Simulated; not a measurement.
# Response to strain in BP

Consider BP in the zinc blende structure (space group F-43m, No. 216; a = 4.5484 Å).

Strains are applied to the cell and any free atomic positions relax.

Calculations: PBE (plane waves to 420 eV, PAW, without spin-orbit coupling).

Candidates:
(a) isotropic strain +1.00 %
(b) isotropic strain −1.50 %
(c) isotropic strain −2.50 %
(d) isotropic strain −2.00 %

Notes on the quantities. energy relative to the base: free energy F.

Task: Order them by energy relative to the base, lowest first.

Result: (a) isotropic strain +1.00 % (+5.2 meV/atom), (b) isotropic strain −1.50 % (+13 meV/atom), (d) isotropic strain −2.00 % (+23 meV/atom), (c) isotropic strain −2.50 % (+36 meV/atom)

Whether these cells are dynamically stable was not tested.

The program is a first-principles code.
